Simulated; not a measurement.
(CdSe)4/(CdTe)4 wurtzite (10-10) superlattice on CdTe (CdTe held in this type, which need not be the stable form), space group Pmc2_1.

```xyz
32
Lattice="4.6752 0.0000 0.0000 0.0000 7.6654 0.0000 0.0000 0.0000 30.4040" Properties=species:S:1:pos:R:3 pbc="T T T"
Cd     0.0000     0.1132     0.0956
Se     0.0000     2.8909     0.1474
Cd     2.3376     3.9186     1.2284
Se     2.3376     6.7233     1.1329
Cd     2.3376     0.0699     3.6267
Se     2.3376     2.8832     3.7224
Cd     0.0000     3.9022     4.7966
Se     0.0000     6.7102     4.6876
Cd     0.0000     0.0695     7.1809
Se     0.0000     2.8775     7.2899
Cd     2.3376     3.9026     8.3508
Se     2.3376     6.7159     8.2551
Cd     2.3376     0.0859    10.7491
Se     2.3376     2.8906    10.8446
Cd     0.0000     3.9459    11.8819
Se     0.0000     6.7236    11.8301
Cd     0.0000    -0.0679    14.3804
Te     0.0000     2.8218    14.5159
Cd     2.3376     3.7964    15.8440
Te     2.3376     6.6659    15.7581
Cd     2.3376    -0.0294    18.4577
Te     2.3376     2.8386    18.5366
Cd     0.0000     3.8067    19.8757
Te     0.0000     6.6755    19.8096
Cd     0.0000    -0.0260    22.5058
Te     0.0000     2.8428    22.5720
Cd     2.3376     3.8033    23.9238
Te     2.3376     6.6713    23.8449
Cd     2.3376    -0.0363    26.5375
Te     2.3376     2.8332    26.6234
Cd     0.0000     3.7648    28.0011
Te     0.0000     6.6545    27.8656
```

Level of theory: PBE (plane waves to 420 eV, PAW). No spin–orbit coupling; with elements this heavy it can move edges by tenths of an eV. Its k-point mesh 5×3×1, Fermi–Dirac width 0.01 eV.

List the levels next to the gap at Γ of this cell's own (folded) zone, from the top of the valence band (the table ends after a fixed count of bands, which can cut a degenerate set).


```
band  E − E_v (eV)
----  ------------
v4          -0.155
v3          -0.086
v2          -0.084
v1           0.000
c1           0.196
c2           1.064
c3           1.229
c4           1.750
```
